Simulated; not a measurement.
A structure of (CsPbCl3)4/(CsPbBr3)4 cubic perovskite (001) superlattice on CsPbBr3 -2.0% (CsPbCl3 and CsPbBr3 held in this type, which need not be the stable form; untilted, as the cell's symmetry holds it, where a distortion can lie lower) off equilibrium:

```
CELL_PARAMETERS angstrom
      5.88000     0.00000     0.00000
      0.00000     5.88000     0.00000
      0.00000     0.00000    46.83600
ATOMIC_POSITIONS crystal
  Cs 0.00000 0.00000 0.00000
  Cl 0.50000 0.50000 0.00000
  Pb 0.50000 0.50000 0.06005
  Cl 0.50000 0.00000 0.06005
  Cl 0.00000 0.50000 0.06005
  Cs 0.00000 0.00000 0.12010
  Cl 0.50000 0.50000 0.12010
  Pb 0.50000 0.50000 0.18015
  Cl 0.50000 0.00000 0.18015
  Cl 0.00000 0.50000 0.18015
  Cs 0.00000 0.00000 0.24020
  Cl 0.50000 0.50000 0.24020
  Pb 0.50000 0.50000 0.30025
  Cl 0.50000 0.00000 0.30025
  Cl 0.00000 0.50000 0.30025
  Cs 0.00000 0.00000 0.36030
  Cl 0.50000 0.50000 0.36030
  Pb 0.50000 0.50000 0.42035
  Cl 0.50000 0.00000 0.42035
  Cl 0.00000 0.50000 0.42035
  Cs 0.00000 0.00000 0.48285
  Br 0.50000 0.50000 0.48285
  Pb 0.50000 0.50000 0.54780
  Br 0.50000 0.00000 0.54780
  Br 0.00000 0.50000 0.54780
  Cs 0.00000 0.00000 0.61275
  Br 0.50000 0.50000 0.61275
  Pb 0.50000 0.50000 0.67770
  Br 0.50000 0.00000 0.67770
  Br 0.00000 0.50000 0.67770
  Cs 0.00000 0.00000 0.74265
  Br 0.50000 0.50000 0.74265
  Pb 0.50000 0.50000 0.80760
  Br 0.50000 0.00000 0.80760
  Br 0.00000 0.50000 0.80760
  Cs 0.00000 0.00000 0.87255
  Br 0.50000 0.50000 0.87255
  Pb 0.50000 0.50000 0.93750
  Br 0.50000 0.00000 0.93750
  Br 0.00000 0.50000 0.93750
```

All values below come from PBE (plane waves to 420 eV, PAW). Scalar-relativistic, without spin–orbit coupling. Its k-point mesh 4×4×1, Fermi–Dirac width 0.01 eV.

Problem. What forces act on the atoms (eV/Å, in the order given), and what is the pressure?

Solution. 
| atom | Fx | Fy | Fz |
|---|---|---|---|
| Cs1 | 0.000 | 0.000 | 0.064 |
| Cl2 | 0.000 | 0.000 | -0.301 |
| Pb3 | 0.000 | 0.000 | -0.040 |
| Cl4 | 0.000 | 0.000 | 0.000 |
| Cl5 | 0.000 | 0.000 | 0.000 |
| Cs6 | 0.000 | 0.000 | -0.001 |
| Cl7 | 0.000 | 0.000 | 0.004 |
| Pb8 | 0.000 | 0.000 | -0.003 |
| Cl9 | 0.000 | 0.000 | 0.000 |
| Cl10 | 0.000 | 0.000 | 0.000 |
| Cs11 | 0.000 | 0.000 | 0.000 |
| Cl12 | 0.000 | 0.000 | 0.004 |
| Pb13 | 0.000 | 0.000 | -0.003 |
| Cl14 | 0.000 | 0.000 | -0.001 |
| Cl15 | 0.000 | 0.000 | -0.001 |
| Cs16 | 0.000 | 0.000 | 0.010 |
| Cl17 | 0.000 | 0.000 | 0.020 |
| Pb18 | 0.000 | 0.000 | -0.112 |
| Cl19 | 0.000 | 0.000 | -0.004 |
| Cl20 | 0.000 | 0.000 | -0.004 |
| Cs21 | 0.000 | 0.000 | -0.056 |
| Br22 | 0.000 | 0.000 | 0.321 |
| Pb23 | 0.000 | 0.000 | 0.022 |
| Br24 | 0.000 | 0.000 | -0.002 |
| Br25 | 0.000 | 0.000 | -0.002 |
| Cs26 | 0.000 | 0.000 | 0.000 |
| Br27 | 0.000 | 0.000 | 0.002 |
| Pb28 | 0.000 | 0.000 | -0.001 |
| Br29 | 0.000 | 0.000 | 0.000 |
| Br30 | 0.000 | 0.000 | 0.000 |
| Cs31 | 0.000 | 0.000 | -0.001 |
| Br32 | 0.000 | 0.000 | 0.001 |
| Pb33 | 0.000 | 0.000 | -0.002 |
| Br34 | 0.000 | 0.000 | 0.001 |
| Br35 | 0.000 | 0.000 | 0.001 |
| Cs36 | 0.000 | 0.000 | -0.008 |
| Br37 | 0.000 | 0.000 | -0.008 |
| Pb38 | 0.000 | 0.000 | 0.092 |
| Br39 | 0.000 | 0.000 | 0.002 |
| Br40 | 0.000 | 0.000 | 0.002 |

Pressure: 0.11 GPa.
